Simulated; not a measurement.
Consider a 16-atom cell of (Zr,W)N started in the rock salt structure, site fractions Zr 0.250, W 0.750, short-range order -0.11 in the first shell of the mixed sites (0 is random, a negative value favours unlike neighbours), space group Cmmm at the end, an ordered arrangement that its symmetry holds. Its start:

```yaml
crystal:
  lattice:
    - [0.00035, 4.43856, 4.43775]
    - [4.43856, 0.00035, 4.43775]
    - [4.43891, 4.43891, 0.00000]
  atoms:
    - { symbol: W, position: [0.00000, 0.00000, 0.00000] }
    - { symbol: W, position: [0.00000, 0.00000, 0.50000] }
    - { symbol: W, position: [0.00000, 0.50000, 0.00000] }
    - { symbol: W, position: [0.00000, 0.50000, 0.50000] }
    - { symbol: Zr, position: [0.50000, 0.00000, 0.00000] }
    - { symbol: Zr, position: [0.49999, 0.00001, 0.50000] }
    - { symbol: W, position: [0.50000, 0.50000, 0.00000] }
    - { symbol: W, position: [0.50000, 0.50000, 0.50000] }
    - { symbol: N, position: [0.23734, 0.26266, 0.25000] }
    - { symbol: N, position: [0.23734, 0.26266, 0.75000] }
    - { symbol: N, position: [0.24172, 0.74172, 0.25828] }
    - { symbol: N, position: [0.24172, 0.74171, 0.75828] }
    - { symbol: N, position: [0.75829, 0.25828, 0.24172] }
    - { symbol: N, position: [0.75828, 0.25828, 0.74172] }
    - { symbol: N, position: [0.76266, 0.73734, 0.25000] }
    - { symbol: N, position: [0.76266, 0.73734, 0.75000] }
```

The mixing enthalpy is taken against the end members in the rock salt type (which need not be the stable form of WN), relaxed in the same cell and mesh, with WN held in the symmetric form, which may not be a minimum.

Computed with PBE (plane waves to 420 eV, PAW). Scalar-relativistic, without spin–orbit coupling; with elements this heavy it can move edges by tenths of an eV. Its k-point mesh 5×5×5, Fermi–Dirac width 0.05 eV.

| end member | weight | volume per atom (Å³) |
|---|---|---|
| ZrN | 0.250 | 12.13 |
| WN | 0.750 | 10.31 |

### Question
Predict the alloy's volume, bond lengths and mixing enthalpy.

### Answer
- volume per atom = 10.66 Å³
- N–W bonds = 2.195 Å on average, from 2.120 to 2.236 (36)
- N–Zr bonds = 2.271 Å on average, from 2.219 to 2.297 (12)
- mixing enthalpy per site of the mixed sublattice = -157 meV (the alloy's cell sheared strongly away from the cubic shape as it relaxed, while both end members stayed cubic, so this includes the gain from that distortion and isn't the effect of mixing alone)
- departure of the mean lattice parameter from Vegard's line = -0.3 %
